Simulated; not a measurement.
Structures of equal composition on the (111) surface of fcc Pd: a pseudomorphic layer of Pt in the host's stacking; a pseudomorphic layer of Pt in the other hollow. The slabs share one bottom face, and each structure is named by its start. These are constructed structures in small cells; real faces may alloy, dewet or reconstruct in larger ones, and not all known structures of the face are among them. Slabs of six Pd layers with the Pt layer on top, Fermi-Dirac smearing of 0.1 eV. Bottom of the slabs: a bare face, its two planes held. Relaxed from the named starts with such symmetry as they have, on meshes of like density; energies extrapolated to zero smearing; no spin-orbit coupling, no U. Spin-polarised runs, if any, are marked in brackets, and their order is one that fits the cell; the others ran without spin.

Computed with PBE (plane waves to 420 eV, PAW).

Put the candidates in order of energy per 1x1 cell, lowest first, for PBE.

a pseudomorphic layer of Pt in the host's stacking (0.000 eV), a pseudomorphic layer of Pt in the other hollow (0.036 eV)
